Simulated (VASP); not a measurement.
# LiF: band gap against strain

LiF (rock salt, Fm-3m, 8.338 Å³/atom and stress up to 0.15 GPa in the relaxed cell, cube axes along x, y and z) under an equal strain ε along x and y, with z held. PBE in VASP (plane waves, PAW), 600 eV, 14×14×14 Γ-centred mesh, Gaussian smearing 0.05 eV; ions are relaxed, or left where forces stay under 0.02 eV/Å, within the symmetry of each cell. Gaps are the smallest on the run's k-mesh, which can miss an edge that lies off it, without spin-orbit coupling; in all rows the valence edge lies at Γ and the conduction edge at Γ.

Here s stands for strain and Eg for gap.

```
strain (%)  gap (eV)
----------  --------
0.00           8.909
0.50           8.819
1.00           8.731
1.50           8.643
3.00               ?
```

Fit Eg of the 4 rows that show it with a straight line. Means: s 0.75000, Eg 8.7755. About the means, the sum of products is -0.22150 and the sum of squares of s is 1.2500; the slope is their ratio. Least squares gives Eg = 8.9084 - 0.17720·s. Residuals (row less fit): 0.0006, -0.0008, -0.0002, 0.0004; standard error 0.0008 (degrees of freedom: 2). Over these rows the gap moves by -17.72 ± 0.07 eV per unit strain.

### Question
What does the fit predict for Eg at s = 3.00, and how far is the calculated value from it?

### Answer
Eg = 8.9084 - 0.17720 × 3.0 = 8.3768 eV. The calculation gives 8.391 eV, 0.0142 eV above the prediction (2.7 % of the range of Eg over all five rows, this one included). The row lies outside the fitted rows, so this is an extrapolation. From the scatter of the fitted rows alone, a prediction at this place has a standard error of 0.0018 eV, so the miss is 7.9 times that.

A polynomial of degree 2 through the 6 other runs of the series gives 8.391 there, so most of the miss is curvature that the fit leaves out. Rows are the converged runs of the series near zero and its far end, less any whose ions stayed unrelaxed beside relaxed ones; series whose fitted rows scatter by over a few per cent of the range, as at a crossing or softening among them, aren't shown in this form. Most that stay on the fit to the last digits aren't either.
